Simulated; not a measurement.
InS on InS on InS (facing S atop S, which symmetry holds and which is mostly a maximum against sliding; InS a predicted or substrate-bound sheet, here free), space group P-6m2.

The geometry comes from a PBE+D3(BJ) relaxation.

```
CELL_PARAMETERS angstrom
      3.87341     0.00000     0.00000
     -1.93670     3.35447     0.00000
      0.00000     0.00000    39.80000
ATOMIC_POSITIONS crystal
  S  0.66667 0.33333 0.21360
  In 0.33333 0.66667 0.24362
  In 0.33333 0.66667 0.31392
  S  0.66667 0.33333 0.34390
  S  0.66667 0.33333 0.43489
  In 0.33333 0.66667 0.46485
  In 0.33333 0.66667 0.53514
  S  0.66667 0.33333 0.56511
  S  0.66667 0.33333 0.65610
  In 0.33333 0.66667 0.68608
  In 0.33333 0.66667 0.75639
  S  0.66667 0.33333 0.78640
```

Method: PBE+D3(BJ) with spin-orbit coupling (plane waves to 420 eV, PAW). PBE gaps are too small against experiment. Its k-point mesh 9×9×1, Fermi–Dirac width 0.01 eV. A dipole correction is on.

Task: List the levels next to the gap at Γ of this cell's own (folded) zone, from the highest valence level on the k-point mesh (which lies off Γ; a finer mesh may find a slightly higher one and shift all values alike; the table ends after a fixed count of bands, which can cut a degenerate set).

Result: 
```json
[
 {"band": "v8", "E − E_v (eV)": "-0.922"},
 {"band": "v7", "E − E_v (eV)": "-0.922"},
 {"band": "v6", "E − E_v (eV)": "-0.735"},
 {"band": "v5", "E − E_v (eV)": "-0.735"},
 {"band": "v4", "E − E_v (eV)": "-0.397"},
 {"band": "v3", "E − E_v (eV)": "-0.397"},
 {"band": "v2", "E − E_v (eV)": "-0.033"},
 {"band": "v1", "E − E_v (eV)": "-0.033"},
 {"band": "c1", "E − E_v (eV)": "1.366"},
 {"band": "c2", "E − E_v (eV)": "1.366"},
 {"band": "c3", "E − E_v (eV)": "1.593"},
 {"band": "c4", "E − E_v (eV)": "1.593"},
 {"band": "c5", "E − E_v (eV)": "1.804"},
 {"band": "c6", "E − E_v (eV)": "1.804"},
 {"band": "c7", "E − E_v (eV)": "2.888"},
 {"band": "c8", "E − E_v (eV)": "2.888"}
]
```
